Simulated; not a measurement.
S on the 1x1 (111) surface of ScAl3 (cut with top plane 3 Al + Sc), one in a 1x1 cell, energies for each (29.2 Å²). Energies are against ⅛ S8(g), without zero-point or thermal terms; each row is named by its start.

Host crystal: ScAl3, a metal or without a clear band gap (PBE).

Level of theory: PBE (plane waves to 420 eV, PAW).

Slab: 17 atoms, 7.4 Å thick at the start under the adsorbate (thin: gaps and levels are the slab's own); k 6x6x1, smearing 0.1 eV, dipole-corrected; 8 atoms held, the rest relaxed; each run with such symmetry as its start has; spin where the adsorbate may keep a moment, no spin-orbit, no U, no dispersion correction.

A negative adsorption energy means that the adsorbate is more stable on the surface than in its reference. Starts that drift may end in the same place. Heights count from the host atoms within 0.3 Å of the top one.

| starting site | E_ads (eV) | height (Å) | nearest host atom (Å) | bonded to | Δ work function (eV) | lateral drift (Å) | moment (μB) |
|---|---|---|---|---|---|---|---|
| top Al | -1.22 | 1.70 | Al 2.33 | 3 Al | 0.23 | 1.3 | 0.0 |
| top Sc | -0.56 | 2.18 | Sc 2.26 | Sc | 1.52 | 0.0 | 0.0 |
| hollow Al-Al-Sc over Al at depth 4.9 Å | -2.31 | 1.68 | Al 2.34 | 2 Al + Sc | 0.55 | 0.1 | – |
| hollow Al-Al-Sc over Al at depth 2.5 Å | -2.26 | 1.70 | Al 2.35 | 2 Al + Sc | 0.50 | 0.1 | – |
